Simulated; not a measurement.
BAs under load (space group I-4m2), PBE with spin-orbit coupling, rigid bands. Condition of this run: biaxial stress in (001) of -9.6 GPa (compression positive) (the target of the relaxation). Band gap 0.46 eV, N_c = 1.20e19 cm⁻³ and N_v = 2.85e18 cm⁻³ at 300 K, conductivity masses along z (a = (0.00, 2.47, 2.34) Å; b = (2.47, 0.00, 2.34) Å; c = (2.47, 2.47, 0.00) Å) of 1.05 mₑ (electrons) and 0.259 mₑ (holes). Take k_BT = 0.02585 eV.

Find the intrinsic carrier density and the intrinsic Fermi level.

n_i = √(N_c N_v) exp(−E_g/2k_BT) = 5.85e18 × exp(−8.90) = 8.0e14 cm⁻³. The level lies (k_BT/2) ln(N_v/N_c) = -19 meV from mid-gap (positive towards the conduction band). Each 0.1 eV added to the gap lowers n_i by a factor of 6.9.

What thermal injection velocity √(2k_BT/πm) limits a ballistic channel along the direction named?

5.25e6 cm/s for electrons and 1.06e7 cm/s for holes, a ratio of √(m_h/m_e) = 0.497, for dilute carriers.

What built-in voltage has an abrupt junction with N_A = 1e16 and N_D = 1e18 cm⁻³, all dopants ionised?

V_bi = E_g/e − (k_BT/e) ln(N_c N_v/(N_A N_D)) = 0.46 − 0.02585 × 8.14 = 0.25 V, for the computed gap.

Rigid bands with the computed gap; masses take one relaxation time for all states. Geometry: cell and atoms relaxed with PBEsol.
